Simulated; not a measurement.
**HgTe, thickness series**

Base system: HgTe in the zinc blende structure (space group F-43m, No. 216).

```
HgTe
1.0
    0.00000     3.32533     3.32533
    3.32533     0.00000     3.32533
    3.32533     3.32533     0.00000
Te Hg
1 1
Direct
  0.75000   0.75000   0.75000
  0.00000   0.00000   0.00000
```

Cartesian axes are those of the cell as printed.

Free-standing slabs (2 atom(s) a layer) normal to [110] with 15 Å of vacuum; in-plane cell held at bulk.

The values are results of PBE/PAW, without spin-orbit coupling, not measurements.

Candidates:
(a) 4 layers
(b) 5 layers
(c) 7 layers
(d) 2 layers

For the base:

| Property | Value |
|---|---|
| Band gap | zero |

Order them by band gap, lowest first.

(c) 7 layers (0.16 eV), (b) 5 layers (0.36 eV), (a) 4 layers (0.67 eV), (d) 2 layers (1.26 eV)

Spin-orbit coupling, missing from the scalar runs, can matter with Hg and Te. No phonon test of stability was made. All final runs are without spin polarisation. The zero or small gap of HgTe can change with the level of theory.
